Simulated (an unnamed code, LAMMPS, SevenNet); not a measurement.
**Ladder of methods for the bulk modulus B0 of fluorite ZrO2 (high-temperature phase)**

Reference value: 248 GPa (measured, room temperature, yttria-stabilised, extrapolated to 0 % yttrium; as tabulated in Shin et al. (2018), arXiv:1708.09424).

```
level (code)                                 value (GPa)  cell (Å³/atom)
-------------------------------------------  -----------  --------------
ionic model pedone2006 (rigid ions, LAMMPS)          303           11.01
SevenNet-l3i5                                        233           11.38
LDA (unnamed code)                                           …           10.58
PBE (unnamed code)                                           …           11.16
PBEsol (unnamed code)                                        …           10.82
r²SCAN (unnamed code)                                      257           10.98
HSE06 (unnamed code)                                       263           10.86
PBE0 (unnamed code)                                        263           10.86
Hartree–Fock (unnamed code)                                280           11.07
```

### Question
Complete the blanks.

### Answer

- LDA (unnamed code), value (GPa): 271
- PBE (unnamed code), value (GPa): 236
- PBEsol (unnamed code), value (GPa): 254

Differences against the reference: ionic model pedone2006 +22 %, SevenNet-l3i5 -6.0 %, LDA +9.3 %, PBE -4.8 %, PBEsol +2.4 %, r²SCAN +3.6 %, HSE06 +6.0 %, PBE0 +6.0 %, Hartree–Fock +12.9 %.

The reference is not for a static lattice or low temperature, so close values are not ranked against it.

The measured value isn't corrected to a static lattice, so vibrations enter the comparison. A static lattice is as a rule stiffer than a warm one, by over a tenth in soft solids.  LDA, PBE, PBEsol, r²SCAN, HSE06, PBE0, Hartree–Fock: symmetry holds this phase in the static calculation, where it need not be a minimum. Each level is taken at its own relaxed cell. Cutoffs and k meshes differ between the levels. The unnamed code's density-functional and Hartree–Fock values are scalar-relativistic unless marked +SOC, with PAW data made under PBE.

Empirical potentials (ionic model pedone2006) are fitted to chosen data: where that held the value shown, agreement is built in, and what lay outside the fit can be far off. Machine-learned potentials (SevenNet-l3i5) are trained on DFT data: a solid inside that data is no test of them.

Differences are worked out from the printed values.
